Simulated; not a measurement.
Spinel ZnAl2O4, treated with PBEsol (plane waves, PAW).

Numerical settings: plane-wave cutoff 520 eV, 8×8×8 k mesh, Fermi–Dirac smearing 0.01 eV, scalar-relativistic PAW data made under PBE.

Cell (measured lattice):

```cif
data_Al16O32Zn8
_chemical_formula_sum 'Al16 Zn8 O32'
_space_group_name_H-M_alt 'Fd-3m :1'
_space_group_IT_number 227
_space_group_name_Hall 'F 4d 2 3 -1d'
_cell_length_a 8.08830
_cell_length_b 8.08830
_cell_length_c 8.08830
_cell_angle_alpha 90.000
_cell_angle_beta 90.000
_cell_angle_gamma 90.000
loop_
_atom_site_label
_atom_site_type_symbol
_atom_site_symmetry_multiplicity
_atom_site_Wyckoff_symbol
_atom_site_fract_x
_atom_site_fract_y
_atom_site_fract_z
_atom_site_occupancy
Al1 Al 16 c 0.12500 0.12500 0.12500 1
Zn1 Zn 8 b 0.50000 0.50000 0.50000 1
O1 O 32 e 0.36054 0.36054 0.36054 1
```
(The calculation used a cell of 14 atoms; values per cell refer to that cell.)

What does this level give for the band gap?


* **band gap**: 3.97 eV

Note: cell and atoms aren't relaxed at this level (largest force component 0.15 eV/Å, pressure 0.6 GPa).

Static lattice: no zero-point or thermal effects.
